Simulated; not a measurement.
A bare CoAl wire along [100], square section, 13 atoms a period, stretched and compressed along its axis from its relaxed period of 2.638 Å, atoms relaxed at each length.

All values below come from PBE (plane waves to 420 eV, PAW). Mesh 1×1×22. No spin polarisation, so a magnetic state wasn't tested. Periodic along z alone, with about 11 Å of vacuum beside it. An idealised model, cut from the bulk lattice. It keeps the symmetry and period of its start, so it need not be a minimum against all distortions. Buckling under compression is shut out by symmetry and the short period. Energies are free energies at a Fermi–Dirac width of 0.05 eV, from the unstrained cell.

```
strain (%)  energy (meV a period)  axial force (nN)
----------  ---------------------  ----------------
-3.0                          +63             -2.73
-1.5                          [?]               [?]
0.0                             0             -0.01
+1.5                          +14             +1.05
+3.0                          [?]               [?]
+6.0                         +172             +2.96
```

Task: Complete the blanks.

Result: 
- -1.5, energy (meV a period): +15
- -1.5, axial force (nN): -1.26
- +3.0, energy (meV a period): +50
- +3.0, axial force (nN): +1.84
